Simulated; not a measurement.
An input for (PbSe)7/(KCl)7 rock salt (110) superlattice on PbSe:

Input:
```yaml
crystal:
  lattice:
    - [4.397338658, 0.0, 0.0]
    - [0.0, 6.214570784, 0.0]
    - [0.0, 0.0, 31.820360264]
  atoms:
    - { symbol: Pb, position: [0.0, 0.0, 0.004871836] }
    - { symbol: Se, position: [0.0, 0.5, 0.003616558] }
    - { symbol: Pb, position: [0.5, 0.5, 0.068148036] }
    - { symbol: Se, position: [0.5, 0.0, 0.068788767] }
    - { symbol: Pb, position: [0.0, 0.0, 0.141474863] }
    - { symbol: Se, position: [0.0, 0.5, 0.141011532] }
    - { symbol: Pb, position: [0.5, 0.5, 0.2094129] }
    - { symbol: Se, position: [0.5, 0.0, 0.2094129] }
    - { symbol: Pb, position: [0.0, 0.0, 0.277350937] }
    - { symbol: Se, position: [0.0, 0.5, 0.277814268] }
    - { symbol: Pb, position: [0.5, 0.5, 0.350677764] }
    - { symbol: Se, position: [0.5, 0.0, 0.350037033] }
    - { symbol: Pb, position: [0.0, 0.0, 0.413953964] }
    - { symbol: Se, position: [0.0, 0.5, 0.415209242] }
    - { symbol: K, position: [0.5, 0.5, 0.49332303] }
    - { symbol: Cl, position: [0.5, 0.0, 0.49072219] }
    - { symbol: K, position: [0.0, 0.0, 0.564327325] }
    - { symbol: Cl, position: [0.0, 0.5, 0.565801065] }
    - { symbol: K, position: [0.5, 0.5, 0.637394112] }
    - { symbol: Cl, position: [0.5, 0.0, 0.636739618] }
    - { symbol: K, position: [0.0, 0.0, 0.7094129] }
    - { symbol: Cl, position: [0.0, 0.5, 0.7094129] }
    - { symbol: K, position: [0.5, 0.5, 0.781431688] }
    - { symbol: Cl, position: [0.5, 0.0, 0.782086182] }
    - { symbol: K, position: [0.0, 0.0, 0.854498475] }
    - { symbol: Cl, position: [0.0, 0.5, 0.853024735] }
    - { symbol: K, position: [0.5, 0.5, 0.92550277] }
    - { symbol: Cl, position: [0.5, 0.0, 0.92810361] }
basis:
  ecutwfc: 500
  ecutrho_ratio: 4
  xc_grid: 4
kpoints:
  mp_grid: { grid: [7, 5, 1] }
hamiltonian:
  xc: r2scan
  dispersion: none
  pseudopotentials: { kind: paw }
scf:
  n_extra_bands: 23
  occupations: { method: fermi_dirac, width: 0.01 }
  convergence: { dr2_threshold: 0.000000001 }
output:
  eigenstates:
    kpoints:
      - [0, 0, 0]
      - [0, 0, 0.5]
      - [0.5, 0.5, 0]
      - [0.5, 0, 0]
      - [0, 0.5, 0]
    e_range: [-4, 6]
    localisation: true
  eigenvalues: true
```

Calculation: r2SCAN (plane waves to 500 eV, PAW). No spin–orbit coupling. Its k-point mesh 7×5×1, Fermi–Dirac width 0.01 eV.

### Question
Write the closing report of this run, without the band table and long remarks, to eight decimals at most.

### Answer
```
SCF converged after 11 iterations
Free energy (F): -140214.926666 eV
Harris-Foulkes:  -140214.926666 eV  (|F-HF|=5.82e-11)
Internal energy: -140214.926666 eV  (E = F + TS)
E sigma→0 (E₀):  -140214.926666 eV
Fermi energy:    5.895070 eV
--- Per-component energies (eV) ---
  E_band       = -4535.587500
  E_kinetic    = 5739.911780
  E_local      = -81863.332977  (includes V_loc(G=0)·N_el)
  E_nonlocal   = -1427.813290
  E_hartree    = 38927.743217
  E_xc         = -3820.004980
  E_vxc        = -4012.081811  (∫ρ·V_xc dr)
  E_paw        = -96673.413710  (= ΣΔE_a)
  E_vpaw       = -1066.772157  (= ΣTr[D̂ρ^β])
  E_aug_tail   = -0.001078  (compensation charges beyond the density's cutoff)
  E_vtau       = 239.012671  (kinetic-family band-sum trace: ∫τ·v_τ [+ j·A + Jᵃ·Aᵃ] dr)
  E_ewald      = -1090.092611
  E_core_change = -7.923018  (= ΣΔE_core)
  E_smearing   = 0.000000  (= −TS)
  E_closure    = 0.000000  (closes the sum)
  Σ components = -140214.926666   (vs F -140214.926666, Δ=0.00e0)
```

Cost: around 4 core-minutes (rough).
